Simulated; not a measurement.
Worked calculations on one periodic cell of amorphous Ti20O43Y2: Ti20O43Y2, 65 atoms, volume 879.7 Å³, made by a melt-quench on the CHGNet potential and relaxed with DFT. O atoms were pushed apart under 1.9 Å during the dynamics, to hinder bonds among them. It is a model cell: composition and starting density were chosen by hand, and all elements were melted together. Cycles of charging were run to anneal it. Level of theory: PBE, scalar-relativistic without spin-orbit coupling (plane waves to 420 eV, PAW). Sampling: a 2×2×2 Γ-centred mesh; Fermi-Dirac width 0.02 eV; no spin polarisation. Its volume was relaxed, its shape was free, and it stands at a mean pressure of 0.0 GPa with stress components up to 0.1 GPa; the relaxation ran on the zone centre alone. Its density went from a set 3.74 to 3.44 g/cm³. The cell is small and was quenched far faster than a real film, so it is one sample of the glass.

### Question
Count formal charges (Ti +4, O -2, Y +3). What does the count lead one to expect at the Fermi level, and what does the calculation give?

### Answer
20 × (+4) + 43 × (-2) + 2 × (+3) = 0. The charges balance, so the anion-derived valence states can be full and a gap can open. On this mesh the highest filled and lowest empty level lie 2.72 eV apart, the PBE gap of this cell.

Four energies for an added electron at PBE on the zone centre alone (charged cells in a uniform background, spin-polarised): neutral at the neutral geometry -82177.698 eV; charged at the neutral geometry -82169.294 eV; charged and relaxed -82169.366 eV; neutral at the charged geometry -82177.465 eV.

### Question
Find the two relaxation energies and their sum, the reorganisation energy.

### Answer
On charging: -82169.294 − (-82169.366) = 0.072 eV. On discharging: -82177.465 − (-82177.698) = 0.233 eV. The sum is 0.305 eV. The carrier's level spreads over 8 of the 65 atoms' worth, so it counts as partly localised, most on one Ti atom with neighbours O 1.81 Å, O 1.91 Å, O 1.95 Å, O 1.96 Å, O 2.06 Å (neutral geometry). The values are uncorrected: the image energy of a point charge in this cell, 2.84 × 14.40 / (2 × 9.6) = 2.1 eV before screening, is screened by electrons alone at the fixed geometry and by ions too after relaxing, and the carrier can be spread before it relaxes, so each term can be off by up to that value times 1/ε∞, some tenths of an eV. PBE's self-interaction favours spread-out carriers, so a hybrid can localise more.

Four energies for a hole at PBE on the zone centre alone (charged cells in a uniform background, spin-polarised): neutral at the neutral geometry -82177.698 eV; charged at the neutral geometry -82183.187 eV; charged and relaxed -82183.410 eV; neutral at the charged geometry -82177.014 eV.

### Question
Find the two relaxation energies and their sum, the reorganisation energy.

### Answer
On charging: -82183.187 − (-82183.410) = 0.223 eV. On discharging: -82177.014 − (-82177.698) = 0.684 eV. The sum is 0.907 eV. The carrier's level spreads over 4 of the 65 atoms' worth, so it counts as localised, most on one O atom with neighbours Ti 1.85 Å, Ti 1.87 Å (neutral geometry). The values are uncorrected: the image energy of a point charge in this cell, 2.84 × 14.40 / (2 × 9.6) = 2.1 eV before screening, is screened by electrons alone at the fixed geometry and by ions too after relaxing, and the carrier can be spread before it relaxes, so each term can be off by up to that value times 1/ε∞, some tenths of an eV. PBE's self-interaction favours spread-out carriers, so a hybrid can localise more.
